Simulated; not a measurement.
Take SnO (space group P4/nmm, No. 129; layered, stacked along the Cartesian z axis; relaxed with 0.1 eV smearing) as the base.

```
CELL_PARAMETERS angstrom
      3.76748     0.00000     0.00000
      0.00000     3.76748     0.00000
      0.00000     0.00000     4.55721
ATOMIC_POSITIONS crystal
  Sn 0.50000 0.00000 0.25376
  Sn 0.00000 0.50000 0.74624
  O  0.00000 0.00000 0.00000
  O  0.50000 0.50000 0.00000
```

Cartesian axes are those of the cell as printed.

Level of theory: PBEsol-D3(BJ) (plane waves to 420 eV, PAW, no spin-orbit coupling), earlier PAW set.

It is then changed as follows: the cell is scaled by 1.0119 in all directions, atoms relaxed at fixed cell.

### Question
Predict the stress tensor and what it implies for the stiffness.

### Answer
Stress of the strained cell less that of the base (GPa, compression positive):
```
   -2.3     0.0     0.0
    0.0    -2.3     0.0
    0.0     0.0    -1.0
```

Then B = −ΔP/(ΔV/V₀) with ΔV/V₀ = 0.0361 gives secant stiffness values (nonlinear terms included at this strain): B (at held cell shape, above the free-shape value) ≈ 53 GPa.

No phonon test of stability was made. The final runs are not spin-polarised. At this level the bands overlap in both cells, so SnO comes out metallic, whereas the real compound is a small-gap semiconductor. The layers also lie closer together than in the real crystal, so the stiffness is that of this compressed, metallic state.

The program is a code for electronic structure.
